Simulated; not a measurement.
Start from SrZrO$_{3}$ (space group P4mm, No. 99; a = 4.1112 Å, c = 4.1920 Å; a cell from a computed database, its experimental status unchecked).

Perturbation: hydrostatic tension (pressure −2 GPa).

Levels (PAW): PBEsol (420 eV, without spin-orbit coupling); PBEsol+SOC (420 eV, with spin-orbit coupling).

The geometry is relaxed with PBEsol.

| Quantity | Value |
|---|---|
| PBEsol lowest conduction level above the VBM at special points | Γ 3.32 eV; Z 3.67 eV; X 4.21 eV; M 5.71 eV |
| PBEsol width of the top valence band | 0.84 eV |
| PBEsol pressure | -2.01 GPa |
| PBEsol electron mass | 2.8 mₑ along c, 0.42 mₑ across (at Γ) |

Problem. Predict the lowest conduction level above the VBM at special points, width of the top valence band, pressure and electron mass from PBEsol+SOC.

Solution. The lowest conduction level above the VBM at special points becomes Γ 3.32 eV; Z 3.67 eV; X 4.21 eV; M 5.69 eV (PBEsol: Γ 3.32 eV; Z 3.67 eV; X 4.21 eV; M 5.71 eV); the width of the top valence band hardly moves (0.84 eV against 0.83 eV); the pressure remains -2.01 GPa; the electron mass is still 2.8 mₑ along c, 0.42 mₑ across (at Γ).

Single points use the geometry relaxed with PBEsol. The spin-orbit shifts are approximate. The levels and masses belong to the bands next to the band gap. Load acts through the strain it causes; cell and atoms are relaxed under it. Effective masses come from finite differences of ±0.01 Å⁻¹. Stability against distortions was not tested.
